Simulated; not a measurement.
# AlN (wurtzite type) under epitaxial strain on (10-10)

In-plane vectors held, the normal and the atoms relaxed at PBE; strains carry about 0.1 % of mesh error. Materials are held in the type named, stable or not.

Methods: PBE (plane waves to 420 eV, PAW); r2SCAN (plane waves to 500 eV, PAW); PBE with spin-orbit coupling (plane waves to 420 eV, PAW); HSE06 (plane waves to 420 eV, PAW); HSE06 with spin-orbit coupling (plane waves to 420 eV, PAW). Geometries and values that name no level are of the first. Values not marked SOC have no spin–orbit coupling; PBE gaps are too small against experiment. HSE06 ran on meshes of its own (7×4×4, 6×4×4, 6×4×3, 5×4×3 and others); its edges and gaps are taken over the mesh and over extra points off it, mostly where PBE has its edges.

```tsv
in-plane lattice of	strain a1 (%)	strain a2 (%)	strain along the normal (%)	PBE gap (eV)	HSE06 gap (eV)	HSE06+SOC gap (eV)
SiC -2 %	-3.20	-0.90	[?]	4.26	5.63	–
AlN -3 %	-3.00	-3.00	[?]	4.22	5.60	–
SiC -1 %	-2.21	+0.11	+0.71	4.19	5.55	–
SiC	-1.22	+1.12	+0.13	4.11	5.45	5.45
AlN +1 %	+1.00	+1.00	-0.59	3.95	5.28	5.28
ZnO -3 %	+1.63	+2.33	-1.09	3.82	5.16	5.16
SiC +3 %	+1.74	+4.15	-1.46	3.59	4.91	–
AlN +2 %	+2.00	+2.00	-1.16	3.83	5.17	5.16
ZnO -2 %	+2.67	+3.38	-1.65	3.60	4.93	4.93
GaN	+2.81	+4.50	-1.88	3.45	4.77	4.77
AlN +3 %	+3.00	+3.00	-1.70	3.62	4.95	4.95
ZnO -1 %	+3.72	+4.44	-2.19	3.38	4.70	4.70
ZnO	+4.77	+5.49	[?]	3.17	4.46	4.47
```

Question: What belongs in the gaps?

Answer: 
- AlN -3 %, strain along the normal (%): +1.94
- ZnO, strain along the normal (%): -2.71
- SiC -2 %, strain along the normal (%): +1.32
